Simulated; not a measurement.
**What Mg → Zr does to Mg2Sn**

Start from Mg₂Sn in the cubic Laves (MgCu2 type) structure (space group Fd-3m, No. 227; a = 8.238 Å). This is a hypothetical form: real Mg₂Sn has the antifluorite structure (Fm-3m) and is a semiconductor, so the zero gap below belongs to the Laves form only.

Perturbation: every Mg is replaced by Zr, then cell and atoms are relaxed.

All numbers come from PBEsol (PAW; 420 eV plane waves; no SOC). Settings: 10×10×10 k-points, 0.05 eV Fermi–Dirac smearing.

```csv
quantity,base,changed,shift
density,3.98 g/cm³,7.44 g/cm³,+3.46 g/cm³
lattice parameter a,823.8 pm,813.2 pm,-10.6 pm
space group,Fd-3m (No. 227),Fd-3m (No. 227),–
shortest interatomic distance,291.3 pm,287.5 pm,-3.74 pm
band gap,zero,zero,–
```

Final structure:

```xyz
6
Lattice="0.0000 4.0662 4.0662 4.0662 0.0000 4.0662 4.0662 4.0662 0.0000" Properties=species:S:1:pos:R:3 pbc="T T T"
Sn     0.0000     0.0000     0.0000
Sn     2.0331     2.0331     2.0331
Zr     5.0827     5.0827     5.0827
Zr     5.0827     3.0496     3.0496
Zr     3.0496     3.0496     5.0827
Zr     3.0496     5.0827     3.0496
```

Stability against distortions was not tested. As relaxed here, Zr2Sn is a hypothetical phase, not in the database extracts checked. The final runs are not spin-polarised. Zr2Sn has a high density of states at the Fermi level and may be magnetic at this level.
